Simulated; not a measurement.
For A15 V3Si (cubic form, which distorts at low temperature), RPBE (plane waves, PAW) gives:

| Property | Result |
|---|---|
| equilibrium lattice constant a | 4.734 Å |
| bulk modulus B0 | 182 GPa |
| enthalpy of formation | -0.450 eV/atom |

Task: What does PBEsol-D3(BJ) (plane waves, PAW) give for the same quantities?

Result: 
- lattice constant a: 4.589 Å (drops by 3.1 %)
- bulk modulus: 224 GPa (increases by 23 %)
- formation enthalpy: -0.563 eV/atom (moves by -0.113 eV/atom)

For comparison: lattice constant a 4.724 Å (measured, temperature not stated, not corrected to a static lattice; as tabulated in Zeng et al. (2023), arXiv:2309.11055); bulk modulus 171 GPa (measured, 300 K, no zero-point or thermal correction, our sources range from 171 to 176; as tabulated in Lu and Klein (1997), arXiv:cond-mat/9704251); formation enthalpy -0.481 ± 0.02 eV/atom (measured, 298 K, copied from a table, unchecked, no zero-point or thermal correction; as tabulated in Wang et al. (2021), doi:10.1038/s41598-021-94550-5).

Changes are worked out from the printed values.

Unless a cell is named, each level is at its own relaxed cell (RPBE 13.26, PBEsol-D3(BJ) 12.08 Å³/atom).

The crystal itself was run without spin with RPBE, PBEsol-D3(BJ); a magnetic state was not tried in these runs.

Caveats: symmetry holds this phase in the static calculation, where it need not be a minimum (RPBE, PBEsol-D3(BJ)). The program's density-functional and Hartree–Fock values are scalar-relativistic unless marked +SOC, with PAW data made under PBE.
